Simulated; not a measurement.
Starting geometry of a relaxation of a model of amorphous IGZO (In₁₂Ga₆Zn₆O₃₃), as a machine-learned potential (CHGNet) left it. It is a model cell: composition and starting density were chosen by hand, and all elements were melted together.

```
CELL_PARAMETERS angstrom
      9.28887     0.00000     0.00000
      0.00000     9.28887     0.00000
      0.00000     0.00000     9.28887
ATOMIC_POSITIONS crystal
  In 0.95663 0.83772 0.40993
  In 0.62938 0.02668 0.02857
  In 0.66155 0.97123 0.67201
  In 0.63323 0.40801 0.17957
  In 0.34139 0.56174 0.37683
  In 0.58373 0.35470 0.81869
  In 0.30858 0.07877 0.90928
  In 0.11104 0.65836 0.71652
  In 0.80508 0.72555 0.98518
  In 0.13782 0.69455 0.08212
  In 0.46696 0.67180 0.05662
  In 0.69936 0.59699 0.52724
  Ga 0.80124 0.15166 0.36849
  Ga 0.89803 0.26301 0.03086
  Ga 0.91591 0.33680 0.66111
  Ga 0.00123 0.01199 0.79742
  Ga 0.48374 0.20733 0.48051
  Ga 0.04104 0.01350 0.14915
  Zn 0.24639 0.34962 0.10487
  Zn 0.34845 0.96293 0.26950
  Zn 0.97325 0.45418 0.33511
  Zn 0.23076 0.95464 0.55643
  Zn 0.24937 0.31363 0.68007
  Zn 0.42001 0.75451 0.73497
  O  0.32153 0.75569 0.21470
  O  0.03652 0.86750 0.64380
  O  0.41530 0.07901 0.11020
  O  0.29850 0.67448 0.89271
  O  0.12471 0.98435 0.33566
  O  0.95726 0.80833 0.17251
  O  0.57356 0.57033 0.34876
  O  0.59140 0.18609 0.65265
  O  0.86063 0.41877 0.15524
  O  0.28340 0.71361 0.56544
  O  0.11492 0.94587 0.96560
  O  0.35801 0.36103 0.50177
  O  0.68022 0.24630 0.99679
  O  0.91984 0.28392 0.46264
  O  0.63844 0.54957 0.96535
  O  0.85323 0.09930 0.17177
  O  0.15232 0.51110 0.24113
  O  0.36229 0.30673 0.86423
  O  0.08450 0.44104 0.67063
  O  0.99499 0.63648 0.91296
  O  0.92322 0.20867 0.82224
  O  0.61072 0.75333 0.65389
  O  0.63840 0.81694 0.10570
  O  0.09877 0.21177 0.07628
  O  0.48533 0.94708 0.83716
  O  0.62394 0.23846 0.33821
  O  0.78800 0.97998 0.47132
  O  0.18508 0.10053 0.71278
  O  0.41328 0.45748 0.15156
  O  0.80832 0.93568 0.85858
  O  0.74783 0.44362 0.68593
  O  0.40755 0.02142 0.46242
  O  0.91183 0.62433 0.45667
```

Level of theory: PBE, scalar-relativistic without spin-orbit coupling (plane waves to 420 eV, PAW). Sampling: the zone centre alone; Fermi-Dirac width 0.02 eV; no spin polarisation. The cell may change its shape at fixed volume.

Bonds are counted up to In-In 3.12 Å, In-Ga 2.90 Å, In-Zn 2.90 Å, In-O 2.52 Å, Ga-Ga 2.68 Å, Ga-Zn 2.68 Å, Ga-O 2.38 Å, Zn-Zn 2.68 Å, Zn-O 2.38 Å, O-O 1.58 Å. Two cations that share two anions don't count as bonded, nor two that share one unless they lie closer than In-In 3.04 Å, In-Ga 2.82 Å, In-Zn 2.82 Å, Ga-Ga 2.61 Å, Ga-Zn 2.61 Å, Zn-Zn 2.61 Å.

Question: What does the relaxation do?

Answer: The energy falls by 13 meV/atom in 20 steps, and the largest force component goes from 0.22 to 0.007 eV/Å. Self-consistency was reached. Stress components of up to 1.6 GPa stay. Mean coordination at one set of cut-offs (metal atoms count anions alone where O, N, F or Cl are present): In 5.08 to 5.00, Ga 4.50 to 4.50, Zn 4.00 to 3.83, O 3.39 to 3.33.

Question: Which 12 atoms move most, and how (Å, apart from the cell's own change and a common shift)?

Answer: 
```csv
atom,dx,dy,dz
Zn22,-0.17,0.42,-0.12
In8,-0.22,-0.01,-0.29
O34,0.00,-0.27,0.02
O57,0.11,0.06,0.20
O52,-0.10,0.19,0.02
O50,-0.02,-0.14,-0.10
O26,0.08,0.09,-0.10
O32,0.15,-0.03,-0.05
O44,-0.04,0.09,-0.12
O31,0.11,-0.08,0.08
Zn20,0.04,-0.14,0.01
Zn23,0.00,0.14,0.05
```
